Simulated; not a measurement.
The parent structure is Ir in the fcc (Cu type) structure (space group Fm-3m, No. 225; relaxed with 0.1 eV smearing).

```xyz
1
Lattice="0.0000 1.9358 1.9358 1.9358 0.0000 1.9358 1.9358 1.9358 0.0000" Properties=species:S:1:pos:R:3 pbc="T T T"
Ir     0.0000     0.0000     0.0000
```

Cartesian axes are those of the cell as printed.

The values are results of PBE, no spin-orbit coupling, not measurements.

Strains are applied to the cell and any free atomic positions relax.

One change was made to it. Results:

| quantity | base | after |
|---|---|---|
| energy relative to the base (free energy F) | 0 meV/atom | +6.1 meV/atom |
| shortest interatomic distance | 2.738 Å | 2.717 Å |

Question: Name the change that was made.
A. uniaxial strain ε_zz = −1.50 %
B. uniaxial strain ε_zz = +1.00 %
C. uniaxial strain ε_zz = −3.00 %

Answer: A, uniaxial strain ε_zz = −1.50 %. For comparison, the energy relative to the base in the other runs: uniaxial strain ε_zz = +1.00 % gives +2.6 meV/atom; uniaxial strain ε_zz = −3.00 % gives +25 meV/atom.

Whether these cells are dynamically stable was not tested. The final runs are not spin-polarised.
